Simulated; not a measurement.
The starting structures come from a database of crystals and need not be the phases stable at ambient conditions.

Where the default PAW files enter, the runs use the earlier of the program's two default sets.

Consider the following.

```xyz
5
Lattice="3.1533 0.0000 0.0000 -1.5767 2.7309 0.0000 0.0000 0.0000 4.4453" Properties=species:S:1:pos:R:3 pbc="T T T"
Ni     0.0000     0.0000     0.0000
H      0.0000     1.8206     2.4747
H      1.5767     0.9103     1.9706
O      0.0000     1.8206     3.4484
O      1.5767     0.9103     0.9969
```

Space group of this cell: P-3m1. The cell was relaxed by PBE-D3(BJ); by PBE its mean pressure is 2.7 GPa.

Signs of the converged moments (0: under 0.4 μB), in the order of the atoms: + 0 0 0 0.

Imposed collinear ferromagnetic reference state. Couplings at constrained moments on a 12×12×6 mesh. Fermi-Dirac width 0.05 eV. Tables hold the largest couplings alone.

Convention: E = −Σ J_ij e_i·e_j over ordered pairs i ≠ j of unit vectors, so each pair counts twice and J > 0 favours parallel moments.

### Question
Give the site moments and the largest exchange couplings that PBE yields.

### Answer
Moments (μB, in spheres of 0.41 times each site's shortest bond): Ni1 1.60.

```
site  partner  distance (Å)  neighbours  J (meV)
----  -------  ------------  ----------  -------
Ni1       Ni1          3.15           6    -0.33
Ni1       Ni1          6.31           6    -0.47
Ni1       Ni1          7.04           6    -0.45
```

### Question
Is this order stable?

### Answer
This order is not the lowest of its own couplings; among the points of the mesh they favour q = (0.333, 0.333, -0.500) (reciprocal vectors of this cell); the best wavevector may lie between mesh points.
